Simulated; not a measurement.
# SnSe under a change: biaxial strain −0.72 %, plane normal [001], relaxed out of plane

Start from SnSe in the GeS type structure (space group Pnma, No. 62; a = 11.230 Å, b = 4.112 Å, c = 4.237 Å). Axes: x, y, z lie along a, b, c of the conventional cell.

Perturbation: biaxial strain −0.72 %, plane normal [001], relaxed out of plane (Cartesian); in-plane vectors clamped, the third vector and the atoms free.

Method: plane-wave PAW DFT at the PBEsol-D3(BJ) level (unnamed code 420 eV), spin-orbit coupling left out. Γ-centred 3×8×8 mesh (along a, b, c), Fermi–Dirac width 0.05 eV, for the changed cell.

* **Space group**: Pnma (No. 62) (base Pnma (No. 62))
* **Shortest interatomic distance**: 2.727 Å (base 2.731 Å)
* **Pressure (mean of the normal stresses, compression positive)**: 3.9 kbar (base 0.0 kbar)
* **Band gap**: 0.23 eV (base 0.21 eV)
* **Gap character**: indirect, Γ–Z (83 % along) → Γ–Z (17 % along) (base indirect, Γ–Z (83 % along) → Γ–Z (17 % along))
* **Smallest direct gap**: 0.60 eV (base 0.52 eV)
* **Out-of-plane strain**: +0.82 %
* **Mean in-plane stress (compression positive)**: +0.6 GPa

The band edges were read at points one twelfth of a reciprocal lattice vector apart along the symmetry lines. Between some neighbouring points the bands move by tenths of an eV, so the gaps and the edges' positions are rough, and the small changes in the gaps may come from this sampling. Stability against distortions was not tested. The program warned that a D3 coordination switch lies within reach, so dispersion energies are less smooth here. A zero or small gap of SnSe can be the functional's error rather than a property of the material.
